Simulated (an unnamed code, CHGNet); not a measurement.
## Enthalpy of formation of CsCl-type TiCo: levels of theory against measurement

Reference value: -0.428 ± 0.009 eV/atom (measured, 298 K, copied from a table, unchecked, no zero-point or thermal correction; as tabulated in Wang et al. (2021), doi:10.1038/s41598-021-94550-5).

```json
[
 {"level (code)": "CHGNet-r²SCAN", "value (eV/atom)": "-0.409"},
 {"level (code)": "PBE (unnamed code)", "value (eV/atom)": "-0.381"},
 {"level (code)": "rVV10 (unnamed code)", "value (eV/atom)": "-0.395"},
 {"level (code)": "r²SCAN+rVV10 (unnamed code)", "value (eV/atom)": "(withheld)"},
 {"level (code)": "LC-ωPBE (unnamed code)", "value (eV/atom)": "-0.181"}
]
```

**Question.** Complete the blanks.

**Answer.** 
- r²SCAN+rVV10 (unnamed code), value (eV/atom): -0.275

Differences against the reference: CHGNet-r²SCAN +0.019 eV/atom, PBE +0.047 eV/atom, rVV10 +0.033 eV/atom, r²SCAN+rVV10 +0.153 eV/atom, LC-ωPBE +0.247 eV/atom.

Once the reference is moved by up to 0.100 eV/atom (a margin picked here for doubts on the reference and the settings, and for temperature and zero-point motion) and values within 0.010 eV/atom count as equal, the nearest can be CHGNet-r²SCAN (+0.019 eV/atom), rVV10 (+0.033 eV/atom), PBE (+0.047 eV/atom) or r²SCAN+rVV10 (+0.153 eV/atom). Among them LC-ωPBE (+0.247 eV/atom) misses by most.

The measured value isn't corrected to a static lattice, so vibrations enter the comparison.  LC-ωPBE: the run has no spin polarisation, so it can have missed a magnetic state. Each level is taken at its own relaxed cell. The unnamed code's density-functional and Hartree–Fock values are scalar-relativistic unless marked +SOC, with PAW data made under PBE.

Machine-learned potentials (CHGNet-r²SCAN) are trained on DFT data: a solid inside that data is no test of them.

Differences are worked out from the printed values.
